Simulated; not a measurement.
A structure of zinc blende AlN, (110) cell, strained to ZnO (AlN held in this type, which need not be the stable form; held in plane at the lattice of ZnO) off equilibrium:

```
CELL_PARAMETERS angstrom
      3.26561     0.00000     0.00000
      0.00000     4.61815     0.00000
      0.00000     0.00000     2.98983
ATOMIC_POSITIONS crystal
  Al 0.00000 0.00000 0.00000
  N  0.50000 0.25000 0.00000
  Al 0.50000 0.50000 0.50000
  N  0.00000 0.75000 0.50000
```

Method: PBE (plane waves to 420 eV, PAW). Scalar-relativistic, without spin–orbit coupling. Its k-point mesh 10×7×10, Fermi–Dirac width 0.01 eV.

Problem. What forces act on the atoms (eV/Å, in the order given), and what is the pressure?

Solution. 
```csv
atom,Fx,Fy,Fz
Al1,0.000,0.468,0.000
N2,0.000,-0.468,0.000
Al3,0.000,0.468,0.000
N4,0.000,-0.468,0.000
```

Pressure: -8.26 GPa.
